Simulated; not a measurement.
## Sensitivity of a calculation on the (001) slab of Lu (cut from a parent of space group no. 194; 4 atoms in the cell) to its settings

```yaml
crystal:
  lattice:
    - [3.51805, 0.00000, 0.00000]
    - [-1.75903, 3.04672, 0.00000]
    - [0.00000, 0.00000, 20.16920]
  atoms:
    - { symbol: Lu, position: [0.34259, 0.67595, 0.43351] }
    - { symbol: Lu, position: [0.66159, 0.32458, 0.29672] }
    - { symbol: Lu, position: [0.33635, 0.66987, 0.70202] }
    - { symbol: Lu, position: [0.65948, 0.32961, 0.56775] }
```

Base run A: PBE, PAW files run with an electronic-structure code, self-consistent single point.

Its settings: basis.ecutwfc = 420 eV; kpoints.mp_grid.grid = 10 10 1; hamiltonian.xc = pbe; hamiltonian.pseudopotentials = {kind: paw} (the program's default PAW files); scf.occupations.method = methfessel_paxton; scf.occupations.width = 0.2 eV.

The starting cell comes from a database of computed structures (which also holds hypothetical and non-ambient phases and stackings), without a prior relaxation at this level. The slab is cut from that crystal, and its faces are unrelaxed. Its atoms were displaced at random. Spin-orbit coupling is off except in run C.

ΔF is the free energy per atom less that of run A. A dash stands where there is no value to compare (another energy zero or no entropy term, no result, no spin, no clean gap, or a mesh too coarse for one). Total energies depend on the potentials, the functional and any Hubbard or dispersion term, so they are compared only between runs that share all of them.

Runs:
- B: crystal.symmetry.detect: default → false
- C: hamiltonian.xc: pbe → lda; hamiltonian.pseudopotentials: {kind: paw} (the program's default PAW files) → {kind: paw_fr}; magnetization.noncollinear: default → true; magnetization.spin_orbit: default → true [LDA (PW92) with spin-orbit coupling, on PAW files made with PBE]
- D: scf.occupations.method: methfessel_paxton → cold
- E: kpoints.mp_grid.shift: default → 0.5 0.5 0
- F: scf.occupations.width: 0.2 eV → 0.002 eV
- G: scf.mixing.preconditioner: default (the program chose LDOS) → resta; scf.mixing.eps_inf: default → 10
- H: scf.mixing.algorithm: default (the program chose MSR1) → anderson; scf.mixing.ndim: default → 4

```csv
run,ΔF (meV/atom),largest force (eV/Å),k-points
A,0.00,0.274,52
B,0.00,0.274,52
C,–,0.550,52
D,-0.89,0.282,52
E,-0.93,0.266,50
F,1.63,0.288,52
G,0.00,0.274,52
H,0.00,0.274,52
```

Run D against A: The free energy is nearly the same (within 1 meV/atom) and the largest force goes from 0.274 to 0.282 eV/Å.

Run C against A: The largest force goes from 0.274 to 0.550 eV/Å.

Run F against A: The free energy rises by 1.6 meV/atom and the largest force goes from 0.274 to 0.288 eV/Å. A width of 0.002 eV is too narrow for a 10 × 10 × 1 mesh in a metal, so these changes include k-point sampling error and aren't the effect of smearing alone.

Keys are those of the program.
